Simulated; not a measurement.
# How far PBE and r2SCAN part for Al, Li interstitial (started in the octahedral site)

Take an 8-atom supercell of Al in the fcc (Cu type) structure (space group Fm-3m, No. 225; a = 4.040 Å) at its relaxed geometry as the base.

(Cell as relaxed with PBE.)

Levels (PAW, earlier PAW set): PBE (420 eV, no spin-orbit coupling); r2SCAN (500 eV, no SOC).

Each level relaxes its own structure.

The change: one Li atom is added in an open site, starting 2.02 Å (PBE) or 2.00 Å (r2SCAN) from the nearest host atom, atoms relaxed at fixed cell, starting from a slightly rattled geometry.

```tsv
quantity	PBE	r2SCAN
final site of the added atom	6 Al at 2.18 Å (octahedral)	(withheld)
pressure	12.9 GPa	(withheld)
largest displacement of a host atom from its site in the perfect cell	0.16 Å	(withheld)
```

Given the PBE results, estimate those of r2SCAN.


- final site of the added atom, r2SCAN: 6 Al at 2.15 Å (octahedral)
- pressure, r2SCAN: 14.5 GPa
- largest displacement of a host atom from its site in the perfect cell, r2SCAN: 0.15 Å

Both levels leave the added atom in the octahedral site; PBE's pressure lies 1.65 GPa below r2SCAN's. Neither level is exact; r2SCAN is the comparison here, not a measurement.

The cell is small, so the values are those of an ordered compound at a high defect concentration; dilute-limit values will differ.
